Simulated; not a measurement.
# Amorphous Si30N40

A CHGNet melt-quench gave the starting glass, which DFT then relaxed. N atoms were pushed apart under 1.9 Å during the dynamics, to hinder bonds among them. It is a model cell: composition and starting density were chosen by hand, and all elements were melted together. No dispersion term was used.

Methods: PBE; HSE06. Geometry, pressure, stress and energy are those of the PBE run. Its sampling: a 2×2×2 Γ-centred mesh; Fermi-Dirac width 0.02 eV; no spin polarisation. Other functionals are single points at the zone centre (r2SCAN at 500 eV; exact exchange cut at the cell's faces), free to take moments where seeds were set. At PBE the levels at both edges of the gap are localised (band-tail or defect states), and the nearest spread-out levels lie 3.6 eV apart at the zone centre.

```json
{
  "number_of_atoms_in_the_cell": "70",
  "Density (held, not predicted)": "2.72 g/cm^3",
  "volume_per_atom": "12.23 Å^3",
  "Pressure on a 2×2×2 Γ-centred mesh": "2.58 GPa",
  "Largest force and stress component on that mesh (the relaxation ran on the zone centre alone)": "0.07 eV/Å and 5.9 GPa",
  "Energy relative to beta Si3N4 (lowest mix at this level among the phases computed, not always the ambient ones)": "462 meV/atom",
  "Gap between localised states on a 2×2×2 Γ-centred mesh (PBE)": "1.78 eV",
  "Gap between localised states at the zone centre (PBE)": "1.77 eV",
  "Gap between localised states at the zone centre (HSE06)": "3.02 eV"
}
```

Bonds are counted up to Si-Si 2.60 Å, Si-N 2.26 Å, N-N 1.70 Å. Two cations that share two anions don't count as bonded, nor two that share one unless they lie closer than Si-Si 2.38 Å.

The mean coordination of Si by anions is 4.03 (2 with 3, 25 with 4, 3 with 5). The mean coordination of N is 3.02 (2 with 2, 35 with 3, 3 with 4). The mean Si-N bond is 1.770 Å (spread 0.090 Å, 121 counted) and the bond angle at Si comes out as mean 108.9°, spread 16.6°.

Its density started from a set value of 2.72 g/cm³. Cooling (nominally 1300 K/ps over its main leg) ran many orders faster than in experiment, which tends to leave more defects and strain. Values belong to this one cell and scatter from quench to quench. The volume was held where the preparation left it, at a PBE pressure of 2.6 GPa. Stress components on the final sampling reach 5.9 GPa. The cell is metastable: after charging and discharging, a neutral geometry 0.73 eV lower was met.
